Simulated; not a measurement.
**A computed series for Cd: pressure series**

The parent structure is Cd in the hcp (Mg type) structure (space group P6_3/mmc, No. 194; a = 3.016 Å, c = 5.822 Å).

Cell and atoms are relaxed at each pressure.

Computed with DFT with PBE, PAW potentials and a 420 eV plane-wave cutoff, without spin-orbit coupling, earlier PAW set, on an 18×18×8 k-mesh with 0.05 eV Fermi-Dirac smearing.

| variant | c/a ratio | density |
|---|---|---|
| base | 1.930 | 8.14 g/cm³ |
| pressure −2 GPa | 1.997 | 7.64 g/cm³ |
| pressure −1 GPa | 1.960 | 7.91 g/cm³ |
| pressure 0.9 GPa | 1.901 | 8.32 g/cm³ |
| pressure 2.1 GPa | 1.839 | 8.56 g/cm³ |
| pressure 4.5 GPa | 1.815 | 8.92 g/cm³ |
| pressure 9 GPa | 1.792 | 9.45 g/cm³ |
| pressure 15 GPa | 1.714 | 10.05 g/cm³ |
| pressure 22.5 GPa | 1.671 | 10.64 g/cm³ |
| pressure 30 GPa | 1.660 | 11.11 g/cm³ |

Load acts through the strain it causes; cell and atoms are relaxed under it. The c/a ratio of hcp Cd is soft and sensitive to the k-mesh, so the uneven steps between neighbouring pressures may come from the mesh; only the overall fall of c/a under pressure should be read from the table. No phonon test of stability was made. No other phases were tried under pressure.
